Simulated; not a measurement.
H on the 1x1 (101) surface of tetragonal ZrO2 (a metastable polymorph) (cut with top plane O), one in a 2x1 cell, started at the site 'top O #2'

Host crystal: tetragonal ZrO2, with a band gap (PBE, scalar-relativistic without spin-orbit coupling).

Level of theory: HSE06, at the PBE geometry and the start's symmetry (plane waves to 420 eV, PAW).

Model: 37-atom slab, 7.6 Å thick at the start under the adsorbate (thin: gaps and levels are the slab's own), 2x3x1 mesh, Fermi-Dirac 0.01 eV, dipole correction, single point; on the structure that PBE left under its start's symmetry; spin-polarised, ending with about 1.0 μB a cell; orders that need a larger cell were not tried, no spin-orbit, no U, no dispersion correction. The program's check for a lower electronic state was not made. It is one chosen start, not shown to be the lowest state of the adsorbate.

| Item | Result |
|---|---|
| energy of the end state, in which the adsorbate broke or entered a bond of the host, against ½ H2(g) at the same level | 1.32 eV |
| change of the step from the bottom to the top vacuum level, against the clean slab | -0.36 eV |
| height of the binding atom over the mean of the host atoms within 0.3 Å of the top one | 0.939 Å |
| magnetic moment of the cell | 1.00 μB |
| note | in the relaxation the adsorbate left its starting site by 0.5 Å |

A negative adsorption energy means that the adsorbate is more stable on the surface than in its reference.
